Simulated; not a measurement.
Cell and atoms of liquid or glassy (it is in mid-quench) indium oxide (In$_{24}$O$_{35}$): The frame is taken from the quench, at a set temperature of 1740 K (mean kinetic temperature of the ramp that ends there 2027 K), run with the CHGNet potential and a short-range wall. O atoms were pushed apart under 1.9 Å during the dynamics, to hinder bonds among them. The volume is set by the preparation, not predicted. It is a model cell: composition and starting density were chosen by hand, and all elements were melted together. Formal charges leave 2 electrons over. The stretch lasted under a few ps.

```
CELL_PARAMETERS angstrom
      9.59638     0.00000     0.00000
      0.00000     9.59638     0.00000
      0.00000     0.00000     9.59638
ATOMIC_POSITIONS crystal
  In 0.30103 0.21905 0.68508
  In 0.77272 0.04261 0.23566
  In 0.99608 0.40642 0.75375
  In 0.18712 0.10139 0.28158
  In 0.21926 0.45766 0.06830
  In 0.76187 0.66562 0.23772
  In 0.47079 0.34305 0.31081
  In 0.66006 0.68983 0.89389
  In 0.95342 0.15519 0.56483
  In 0.22216 0.48211 0.40378
  In 0.85032 0.41344 0.31727
  In 0.63352 0.36233 0.64409
  In 0.89913 0.75517 0.57400
  In 0.27357 0.99125 0.97862
  In 0.52028 0.36246 0.96711
  In 0.35726 0.63348 0.78334
  In 0.41648 0.76030 0.17533
  In 0.08199 0.74827 0.20753
  In 0.56183 0.04793 0.49066
  In 0.96005 0.82827 0.89819
  In 0.54043 0.66083 0.49753
  In 0.93113 0.21807 0.97838
  In 0.58935 0.99391 0.81157
  In 0.26039 0.86685 0.57475
  O  0.77209 0.04033 0.46262
  O  0.24485 0.68435 0.08354
  O  0.70055 0.47081 0.20987
  O  0.59063 0.78426 0.32951
  O  0.20044 0.84475 0.35831
  O  0.31824 0.60978 0.55863
  O  0.49151 0.57809 0.98178
  O  0.46569 0.43900 0.51364
  O  0.06744 0.98025 0.98029
  O  0.96391 0.17218 0.30443
  O  0.85883 0.83366 0.25330
  O  0.15495 0.34164 0.54902
  O  0.55504 0.63472 0.71520
  O  0.81300 0.59374 0.44079
  O  0.06379 0.18515 0.78728
  O  0.71896 0.33778 0.85195
  O  0.49291 0.86167 0.59102
  O  0.06085 0.51319 0.28300
  O  0.05181 0.93511 0.56088
  O  0.33816 0.09695 0.49138
  O  0.50749 0.84732 0.95716
  O  0.79763 0.01507 0.02532
  O  0.59822 0.14042 0.27650
  O  0.26608 0.27562 0.19233
  O  0.33032 0.97658 0.16742
  O  0.83259 0.32131 0.58444
  O  0.34964 0.37502 0.81777
  O  0.84819 0.68286 0.01753
  O  0.18539 0.76209 0.76506
  O  0.76865 0.81174 0.75605
  O  0.03504 0.38453 0.99714
  O  0.37674 0.50193 0.22804
  O  0.61303 0.15827 0.66943
  O  0.94908 0.60758 0.72766
  O  0.38039 0.06728 0.82731
```

Computed with PBE, scalar-relativistic without spin-orbit coupling (plane waves to 420 eV, PAW). Sampling: the zone centre alone; Fermi-Dirac width 0.1 eV; no spin polarisation.

### Question
What static pressure (without the ions' kinetic part) does the frame have on this sampling and cutoff?

### Answer
2.67 GPa

### Question
What forces act on the atoms?

### Answer

```tsv
atom	Fx	Fy	Fz
In1	-1.28	-0.52	-1.44
In2	2.53	-1.39	0.89
In3	0.26	0.67	-1.20
In4	-0.28	-1.37	1.76
In5	0.20	0.05	0.89
In6	-2.07	1.01	-1.73
In7	2.54	-3.58	-0.18
In8	0.90	-0.73	1.18
In9	0.76	-3.30	-1.30
In10	1.00	0.61	2.43
In11	5.78	-4.16	3.83
In12	0.03	1.73	0.74
In13	0.48	0.64	-0.07
In14	-0.22	-1.07	-2.13
In15	1.32	0.10	-0.66
In16	-1.41	-0.69	0.51
In17	1.71	0.94	0.53
In18	-1.90	0.65	1.28
In19	-0.69	-0.82	-1.39
In20	-1.12	-1.52	-1.47
In21	-0.75	0.13	1.09
In22	-2.31	-5.29	-0.18
In23	0.53	-0.69	0.28
In24	-0.07	-0.43	-0.36
O25	1.18	-0.77	0.39
O26	-1.90	-0.48	-1.45
O27	-4.18	-1.27	-2.67
O28	-1.43	-0.55	-1.75
O29	0.36	-0.39	-0.51
O30	-1.10	2.20	-0.88
O31	-0.38	-0.59	0.45
O32	2.50	-2.26	-0.89
O33	-0.02	0.99	1.35
O34	0.31	0.80	-0.27
O35	4.00	2.82	0.59
O36	-0.76	-1.22	1.23
O37	1.45	-1.97	-0.84
O38	-0.62	0.82	1.25
O39	-1.00	1.19	-1.17
O40	-0.51	0.42	1.41
O41	-0.70	1.14	0.29
O42	-1.79	1.12	-1.87
O43	-1.88	0.56	0.74
O44	-0.55	0.39	0.13
O45	0.20	0.02	0.21
O46	0.09	2.15	-1.66
O47	-3.10	2.75	0.62
O48	0.65	-0.05	-0.08
O49	0.98	-0.31	1.99
O50	0.94	1.89	-0.76
O51	0.35	1.51	1.44
O52	-0.39	-0.41	-0.02
O53	0.61	0.88	0.82
O54	1.11	2.55	-0.40
O55	0.65	2.57	-0.58
O56	-0.55	2.94	0.23
O57	-1.18	-1.78	0.86
O58	0.14	-0.01	0.28
O59	0.59	1.39	-1.81
```
(forces in eV/Å)
